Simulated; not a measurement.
Functionals compared on the (101) surface of alpha gallium in its 1x1 cell, outermost plane spacing 0.53 Å in the ideal cut, in the program (plane waves, PAW). The structure was relaxed with PBE; the other rows are single points on it, each with its references at the same level. Cutoff 420 eV (500 eV for r2SCAN).

Slab: 28 atoms, 10.3 Å thick at the start (thin: gaps and levels are the slab's own); k 6x5x1, smearing 0.1 eV, dipole-corrected; all atoms relaxed; start symmetry kept, larger cells not searched; no spin, no spin-orbit, no U. These notes are the PBE run's.

```
functional  surface energy (J/m²)  work function of the top face (eV)         rough cost of the single point
----------  ---------------------  ----------------------------------  -------------------------------------
PBE                          0.57                                4.16                                      –
LDA                          0.81                                4.42  about 5 core-minutes (a rough figure)
PBEsol                       0.73                                4.24  about 4 core-minutes (a rough figure)
RPBE                            …                                   …            very roughly 4 core-minutes
r2SCAN                       0.77                                4.33                 roughly 7 core-minutes
```

Problem. Fill in the missing entries.

Solution. 
- RPBE, surface energy (J/m²): 0.45
- RPBE, work function of the top face (eV): 4.06

The program is an electronic-structure code.
